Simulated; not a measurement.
## Step by step: energy of one form of Cu over another

Subject: the energy of one form of Cu over another. The value is E(A) − E(B), in meV per atom.

A: Cu (diamond, Fd-3m), 2 atoms in the cell; this is a structure built by hand that this text hasn't matched to a measured one; spin state with PBE: run without spin.
```yaml
crystal:
  lattice:
    - [0.00000, 2.67569, 2.67569]
    - [2.67569, 0.00000, 2.67569]
    - [2.67569, 2.67569, 0.00000]
  atoms:
    - { symbol: Cu, position: [0.00000, 0.00000, 0.00000] }
    - { symbol: Cu, position: [0.25000, 0.25000, 0.25000] }
```

B: Cu (fcc, Fm-3m), 1 atom in the cell; spin state with PBE: run without spin. Conventional cell: a = b = c = 3.6296 Å, α = β = γ = 90.00°.

Method: PAW, neutral cells at 0 K with nuclei at rest, on structures from PBE. The program runs with its default PAW set. Other levels take these structures. The lattices are those relaxed with PBE, so at other levels the solids can be strained, which adds to the spread. A dispersion term (D3(BJ), or D4 for r2SCAN) was computed beside these levels and is taken off wherever the name lacks it. No phonons were computed, so the higher form may be unstable once its symmetry is let go.

Total energies of the cells in eV, at zero smearing width. They compare only within one column; the weights balance every element.

| cell | atoms | weight | PBE | r2SCAN+D4 |
|---|---|---|---|---|
| A: Cu (diamond) | 2 | +1 | -13248.26908 | -13260.45110 |
| B: Cu (fcc) | 1 | −2 | -6625.17462 | -6631.41896 |

PBE: (-13248.26908) − 2 × (-6625.17462) = 2.080 eV; dividing by 2 atoms gives 1040 meV/atom.

r2SCAN+D4: (-13260.45110) − 2 × (-6631.41896) = 2.387 eV; dividing by 2 atoms gives 1193 meV/atom.

What follows from the PBE value: Against the thermal energy at 300 K, k_BT = 25.9 meV, the difference of 1040.1 meV per atom is 40 k_BT. To turn the order at 1000 K, where k_BT = 86.2 meV, the higher one would need 12 k_B per atom more entropy.
